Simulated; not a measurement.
The reference is Co in the hcp (Mg type) structure (space group P6_3/mmc, No. 194; a = 2.494 Å, c = 4.037 Å; ferromagnetic; relaxed with 0.1 eV smearing). Axes: x lies along a and z along c of the hexagonal cell.

Method: PBE/PAW, no spin-orbit coupling, earlier PAW set.

Base values:

* **Pressure**: 0.0 GPa
* **Magnetic state**: ferromagnetic

Now apply this change: biaxial strain −3.64 %, plane normal [001], relaxed out of plane (Cartesian); in-plane vectors clamped, the third vector and the atoms free.

Question: What does the calculation give for the out-of-plane strain after the change?

Answer: The out-of-plane strain amounts to +2.15 %.

Question: What does the calculation give for the pressure after the change?

Answer: The pressure (mean of the normal stresses, compression positive) goes from zero to 13.9 GPa.

Question: Estimate the effect on the magnetic state.

Answer: The magnetic state is still ferromagnetic.

Ferromagnetic order is also that of real hcp cobalt; other orders were not ruled out for the strained cell. No phonon test of stability was made.
